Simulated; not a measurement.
# P4/mmm SrVHO2 (the oxyhydride SrVO2H): magnetic orders

The parent structure is SrVHO2 (space group P4/mmm, No. 123; a = 3.936 Å, c = 3.719 Å; ferromagnetic in PBE; a known oxyhydride, relaxed here from a cell built by geometry).

Each order is relaxed in cell and atoms; arrows give the starting signs on the magnetic atoms.

Levels (PAW): PBE (420 eV, no spin-orbit coupling); PBEsol (420 eV, no SOC).

The base cell above is that of PBE; each level relaxes its own structures.

```csv
case,"volume per atom, PBE","volume per atom, PBEsol"
non-magnetic,11.20 Å³,10.75 Å³
"↑↓ start, q = (0, 1/2, 0), 10 atoms",11.43 Å³,10.88 Å³
"↑↓ start, q = (1/2, 1/2, 1/2), 10 atoms",11.38 Å³,10.86 Å³
```

PBE lies above PBEsol in every row, by 0.46 Å³ to 0.55 Å³. They put the cases in the same order.

The magnetic state is the one reached from the starting moments; the real material's order can differ, and small cells can't hold many antiferromagnetic ones. Whether these cells are dynamically stable was not tested. Starting moments died away, for the PBEsol base, but not for the PBE one; another magnetic solution may exist. No Hubbard U is applied, and correlation can decide whether such a compound is a metal. Spin-polarised in the final run: PBE base, PBE ↑↓ start, q = (0, 1/2, 0), 10 atoms, PBEsol ↑↓ start, q = (0, 1/2, 0), 10 atoms, PBE ↑↓ start, q = (1/2, 1/2, 1/2), 10 atoms and PBEsol ↑↓ start, q = (1/2, 1/2, 1/2), 10 atoms; the other runs are not.
